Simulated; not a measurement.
The complex Cu vacancy + In on the Cu site in fcc Cu (the Cu site; Cu 2.57 Å away) and its isolated parts, neutral cells.

Level of theory: PBE, PAW (plane waves to 420 eV). Details: 32-site cell; 6×6×6 shifted k-points; no spin–orbit coupling; no Hubbard U; energies good to tenths of an eV; the relaxation kept the symmetry of the starting site.

```
defect                          charge  E_f, elements as references (eV)
------------------------------  ------  --------------------------------
Cu vacancy                           0                              1.11
In on the Cu site                    0                              0.46
Cu vacancy + In on the Cu site       0                              1.21
```

Binding energy, the parts less the complex: 1.11 + 0.46 − (1.21) = 0.36 eV, bound.
